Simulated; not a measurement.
Consider this model of amorphous In16Zn8O32.

```
In2ZnO4
1.0
    8.87654    -0.50616     0.65493
   -0.50616     9.40117    -0.04946
    0.65493    -0.04946     9.56997
In Zn O
16 8 32
Direct
  0.21290   0.98970   0.87000
  0.09883   0.88797   0.52991
  0.57484   0.08513   0.91368
  0.21643   0.34309   0.47078
  0.47236   0.32904   0.19599
  0.85632   0.82969   0.84750
  0.96621   0.53867   0.61492
  0.88281   0.46157   0.25536
  0.00707   0.84646   0.16398
  0.88975   0.15353   0.68141
  0.58223   0.50485   0.48445
  0.71451   0.11415   0.27721
  0.70527   0.47481   0.86595
  0.71783   0.87676   0.54588
  0.33661   0.37630   0.82658
  0.23354   0.64137   0.31078
  0.10469   0.58914   0.94711
  0.64242   0.73415   0.19377
  0.35050   0.95167   0.16409
  0.34333   0.73360   0.66021
  0.44799   0.12796   0.60378
  0.45404   0.70912   0.96517
  0.95397   0.24195   0.95392
  0.12956   0.22036   0.15730
  0.54340   0.71213   0.56536
  0.16682   0.02979   0.09155
  0.39043   0.49251   0.34654
  0.74473   0.62561   0.31865
  0.93592   0.54271   0.83967
  0.42858   0.75140   0.17868
  0.60701   0.05026   0.47906
  0.99562   0.05963   0.84043
  0.65400   0.33525   0.32120
  0.89406   0.76338   0.63026
  0.14614   0.35123   0.98181
  0.72488   0.45981   0.64007
  0.49429   0.41251   0.98928
  0.93121   0.02953   0.49696
  0.40789   0.90550   0.94047
  0.04096   0.46466   0.39933
  0.16566   0.85637   0.31500
  0.27985   0.94728   0.64619
  0.78823   0.91197   0.20832
  0.26589   0.21535   0.29643
  0.05764   0.32827   0.65123
  0.18283   0.67059   0.54477
  0.67717   0.69223   0.96406
  0.05134   0.80157   0.93881
  0.31974   0.60567   0.83611
  0.40038   0.34092   0.59778
  0.90870   0.24781   0.17115
  0.76284   0.25082   0.87126
  0.53671   0.10892   0.13993
  0.71205   0.97152   0.75792
  0.06213   0.61921   0.15539
  0.40310   0.16431   0.81258
```

Methods: PBE, scalar-relativistic without spin-orbit coupling; r2SCAN, scalar-relativistic without spin-orbit coupling; HSE06, scalar-relativistic without spin-orbit coupling. Neutral PBE cell, which sets geometry, pressure and energy: sampling: a 2×2×2 Γ-centred mesh; Fermi-Dirac width 0.02 eV; no spin polarisation. Exact exchange is cut at the faces of this 9 Å cell, which leaves hybrid gaps a finite-size error.

A CHGNet melt-quench gave the starting glass, which DFT then relaxed. O atoms were pushed apart during the dynamics, to hinder bonds among them. The hot cell started wider than the set density and was brought back towards it in steps. It is the lowest in DFT energy of 2 quenches. It is a model cell: composition and starting density were chosen by hand, and all elements were melted together. No dispersion term was used. The simulated quench is rapid and tends to freeze in more defects than a deposited or slowly cooled glass has. A cell of this size samples the disorder only roughly. Volume and shape were free in the relaxation.

Give the pressure, the energy against reference phases and the spacing of the highest filled and lowest empty levels.


| Quantity | Result |
|---|---|
| Pressure on a 2×2×2 Γ-centred mesh | 0.20 GPa |
| Largest force and stress component on that mesh (the relaxation ran on the zone centre alone) | 0.08 eV/Å and 0.3 GPa |
| Energy relative to bixbyite In2O3 + wurtzite ZnO (lowest mix at this level among the phases computed, not always the ambient ones) | 0.149 eV/atom |
| Gap on a 2×2×2 Γ-centred mesh (PBE) | 0.38 eV |
| Gap at the zone centre (PBE) | 0.44 eV |
| Gap at the zone centre (r2SCAN) | 0.84 eV |
| Gap at the zone centre (HSE06) | 1.90 eV |
| Distance between the nearest levels spread over more than a fifth of the atoms or a third of the atoms of their main element (six at least) (PBE, zone centre) | 0.44 eV |

At PBE and the zone centre, how localised are the states just below and above the Fermi level (participation number: the atoms over which a state spreads)?

The highest filled state is spread over 12.4 atoms' worth, largest on O26, with weights by element (charge in smoothed Voronoi cells) O 0.86, Zn 0.11, In 0.03. The lowest empty state is spread over 52.6 atoms' worth, largest on In5, with weights by element (charge in smoothed Voronoi cells) O 0.51, In 0.35, Zn 0.14.

Neighbours within In-In 3.12 Å, In-Zn 2.90 Å, In-O 2.52 Å, Zn-Zn 2.68 Å, Zn-O 2.50 Å, O-O 1.58 Å count as bonded. Two cations that share two anions don't count as bonded, nor two that share one unless they lie closer than In-In 3.04 Å, In-Zn 2.82 Å, Zn-Zn 2.61 Å.
